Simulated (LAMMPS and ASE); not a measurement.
Interatomic potentials scored against PBE on 6 thermal frames of MoSi2 (c11b), 54 atoms, from CHGNet MD at 2120 K and 0 GPa (started from the crystal; by its diffusion the run was solid).

Reference: DFT, PBE, plane waves, the unnamed code's default PAW set, run with the unnamed code at one k-point, whose own sampling error enters the misses (most for metals); rms force 1.47 eV/Å, static pressure -0.2 GPa, which carries the basis error of a finite cutoff. Potentials ran in LAMMPS and ASE. The frames were drawn by MD with CHGNet 0.3.0, so they lie where that potential goes, which can favour it. The MPtrj networks were trained on PBE and PBE+U, and their training set holds relaxations of crystals, many of these compositions among them. Potentials trained on another functional, or fitted to measurement, also carry the gap between that and the reference.

- SevenNet-0: SevenNet-0, trained on MPtrj
- CHGNet 0.3.0: CHGNet 0.3.0, trained on MPtrj (PBE and PBE+U)
- SevenNet-l3i5: SevenNet-l3i5, trained on MPtrj
- CHGNet r2SCAN: CHGNet transfer-learned on r2SCAN data

```tsv
potential	force RMSE (eV/Å)	RMSE over rms force	force correlation	relative energy RMSE (meV/atom)	static pressure miss (GPa)
SevenNet-l3i5	0.44	0.30	0.95	7.8	-0.5
SevenNet-0	0.53	0.36	0.93	12	-0.7
CHGNet 0.3.0	0.54	0.37	0.93	17	-0.2
CHGNet r2SCAN	0.91	0.62	0.90	21	-4.7
```
